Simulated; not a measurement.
Si (diamond structure), cut as (110) film, 6 layers, monohydride; geometry relaxed with PBE. The relaxation kept the symmetry of its start, so a lower minimum of less symmetry isn't excluded. The in-plane lattice is held at the bulk value. With PBE the gap on the k-mesh of the run is 1.00 eV. k-points: Γ-centred 5×7×1 mesh; occupations: Fermi-Dirac, 0.020 eV; spin polarisation not allowed. No spin-orbit coupling.

What gap does HSE06 give on the same geometry and mesh?

1.58 eV, wider by 0.59 eV.
